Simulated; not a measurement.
AgCl: response to strain

Base system: AgCl in the rock salt structure (space group Fm-3m, No. 225).

```xyz
2
Lattice="0.0000 2.7237 2.7237 2.7237 0.0000 2.7237 2.7237 2.7237 0.0000" Properties=species:S:1:pos:R:3 pbc="T T T"
Ag     0.0000     0.0000     0.0000
Cl     2.7237     2.7237     2.7237
```

Strains are applied to the cell and any free atomic positions relax.

All numbers come from PBEsol (plane waves to 420 eV, PAW, no SOC).

Notes on the quantities. energy relative to the base: free energy F.

```csv
isotropic strain (%),energy relative to the base (meV/atom)
-3,33.0
-2.5,22.4
-2,14.0
-1.5,7.7
0,0.0
0.5,?
1,3.1
2,11.8
2.5,18.0
```

### Question
Fit ΔE = Aε² + Bε³ (ε in %) to the rows shown and predict the withheld row.

### Answer
Least squares on the printed values gives A = 3.23 and B = -0.14 meV/atom (largest residual 0.1 meV/atom); this predicts 0.8 meV/atom, and the run gives 0.8 meV/atom, in agreement.

Stability against distortions was not tested.

The program is a code for electronic structure.
